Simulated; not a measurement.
Structure of liquid or glassy (it is in mid-quench) Si₂₆O₄₆ (periodic cell): The frame is taken from the quench, at a set temperature of 1440 K (mean kinetic temperature of the ramp that ends there 1433 K), run with the CHGNet potential and a short-range wall. O atoms were pushed apart under 1.9 Å during the dynamics, to hinder bonds among them. The volume is set by the preparation, not predicted. It is a model cell: composition and starting density were chosen by hand, and all elements were melted together. Formal charges leave 12 electrons over. The stretch lasted under a few ps.

```
CELL_PARAMETERS angstrom
     10.27550     0.00000     0.00000
      0.00000    10.27550     0.00000
      0.00000     0.00000    10.27550
ATOMIC_POSITIONS crystal
  Si 0.18006 0.86635 0.50540
  Si 0.42964 0.56526 0.48940
  Si 0.25406 0.13916 0.60714
  Si 0.95849 0.87315 0.03267
  Si 0.40638 0.83497 0.86866
  Si 0.15874 0.47525 0.54140
  Si 0.11491 0.23783 0.35151
  Si 0.94696 0.99226 0.40971
  Si 0.55211 0.80135 0.14994
  Si 0.28743 0.66977 0.71579
  Si 0.11296 0.64179 0.11477
  Si 0.60270 0.95246 0.68382
  Si 0.13289 0.45989 0.85979
  Si 0.46601 0.39010 0.00788
  Si 0.66850 0.30814 0.23087
  Si 0.34233 0.74239 0.27950
  Si 0.15286 0.02390 0.88561
  Si 0.66614 0.40203 0.51930
  Si 0.94919 0.40506 0.20383
  Si 0.71987 0.07887 0.53680
  Si 0.77857 0.72703 0.81054
  Si 0.86341 0.49356 0.71936
  Si 0.16134 0.26894 0.07453
  Si 0.76160 0.01608 0.19851
  Si 0.65568 0.51543 0.93289
  Si 0.51600 0.23657 0.74895
  O  0.21485 0.27667 0.24106
  O  0.70669 0.16043 0.19655
  O  0.77606 0.44031 0.84309
  O  0.78586 0.41935 0.18360
  O  0.87464 0.04346 0.55400
  O  0.60171 0.35395 0.67600
  O  0.57549 0.09628 0.75339
  O  0.16761 0.22024 0.50580
  O  0.81805 0.95179 0.33189
  O  0.17424 0.76619 0.63858
  O  0.03761 0.87527 0.45857
  O  0.43889 0.62604 0.35063
  O  0.35461 0.68533 0.86235
  O  0.87348 0.65118 0.71622
  O  0.06056 0.08613 0.32894
  O  0.53349 0.34533 0.17795
  O  0.48282 0.84034 0.01134
  O  0.49856 0.26783 0.90349
  O  0.00800 0.30986 0.09162
  O  0.86520 0.73583 0.94447
  O  0.27653 0.91379 0.87498
  O  0.23627 0.33506 0.95025
  O  0.73758 0.87553 0.76273
  O  0.38160 0.20420 0.66645
  O  0.88404 0.00039 0.09887
  O  0.01271 0.43995 0.76153
  O  0.64824 0.91875 0.13652
  O  0.14192 0.11584 0.01301
  O  0.05902 0.79000 0.11709
  O  0.57837 0.51389 0.48597
  O  0.23274 0.51917 0.72633
  O  0.57470 0.93481 0.52506
  O  0.64215 0.64782 0.83545
  O  0.48572 0.85648 0.74429
  O  0.39919 0.65720 0.61820
  O  0.27122 0.79326 0.40484
  O  0.31254 0.46386 0.49572
  O  0.80953 0.45795 0.56497
  O  0.24245 0.61311 0.22094
  O  0.11582 0.56754 0.97774
  O  0.15053 0.10393 0.73672
  O  0.24572 0.01167 0.51799
  O  0.02144 0.93115 0.90198
  O  0.00001 0.35055 0.34148
  O  0.67445 0.29543 0.39599
  O  0.99666 0.54749 0.17028
```

Calculation: PBE, scalar-relativistic without spin-orbit coupling (plane waves to 420 eV, PAW). Sampling: the zone centre alone; Fermi-Dirac width 0.1 eV; no spin polarisation.

Q: What static pressure (without the ions' kinetic part) does the frame have on this sampling and cutoff?

A: 16.2 kbar

Q: Give the forces on the atoms.

A: 
```
atom     Fx     Fy     Fz
----  -----  -----  -----
Si1    3.18  -0.81   2.43
Si2    1.32   1.73   0.41
Si3   -2.17  -1.64   2.92
Si4   -3.10  -1.19  -3.36
Si5    1.60  -0.98   5.52
Si6    0.74   0.02   0.10
Si7   -1.27  -2.00   1.94
Si8    1.57   1.63   2.11
Si9   -2.11  -2.78  -0.68
Si10  -1.61   1.35   1.42
Si11   0.94  -2.10   3.33
Si12  -0.67  -3.33   1.84
Si13   2.45   0.73   1.18
Si14   0.56   0.33   1.75
Si15   2.68   1.33   1.64
Si16   2.04  -2.93  -1.93
Si17   0.49  -0.90  -2.57
Si18   2.18  -4.17   2.93
Si19  -2.78   1.35  -1.40
Si20  -0.48   0.36  -1.07
Si21  -0.95   3.91   1.84
Si22  -0.67  -0.84  -0.59
Si23  -0.69  -2.66   0.82
Si24  -1.50  -1.89  -2.42
Si25   1.15   0.71  -0.87
Si26   0.16   1.69  -0.45
O27    1.09  -0.25  -3.80
O28    0.78  -0.63  -0.17
O29    0.06   0.20   0.14
O30    0.40  -2.20   1.18
O31    1.53  -0.16  -2.15
O32   -0.51  -1.33  -1.68
O33    1.68  -2.75   0.16
O34   -0.86   3.91  -1.63
O35   -0.39   0.09  -0.07
O36    1.10  -0.16   0.68
O37   -2.80  -0.58  -1.01
O38   -0.70   2.06  -1.51
O39   -1.77  -0.58  -1.54
O40    0.97  -1.17  -1.71
O41   -2.27   0.16   0.60
O42   -2.47   0.74  -2.72
O43   -1.54  -0.01  -2.45
O44   -0.09   0.22  -0.23
O45    0.52  -0.24  -0.61
O46    0.92   2.56   2.37
O47   -3.32   3.62   0.55
O48   -2.34   2.50  -1.66
O49   -1.37   0.78  -1.43
O50   -0.40   0.76  -0.55
O51    0.84  -1.36  -0.46
O52   -0.88  -0.73  -0.21
O53    3.31   3.75   1.91
O54    1.26   1.08   1.11
O55    0.61   0.17   0.71
O56   -2.23   2.59  -0.11
O57   -1.98  -1.69   1.82
O58    2.47   1.57   1.34
O59   -0.22  -0.86   0.75
O60    1.69   1.80  -2.20
O61    3.30  -0.94  -3.46
O62   -1.27   0.77   1.32
O63   -1.86  -1.78  -0.05
O64    0.97  -0.61   1.86
O65   -2.11   2.27  -2.59
O66    1.05  -0.73  -3.50
O67    1.10  -0.31   1.10
O68    1.06  -2.15   0.49
O69    1.43   0.91  -0.78
O70    0.22  -0.98   1.51
O71   -0.06   1.43   0.48
O72    0.02   1.32   1.34
```
(forces in eV/Å)
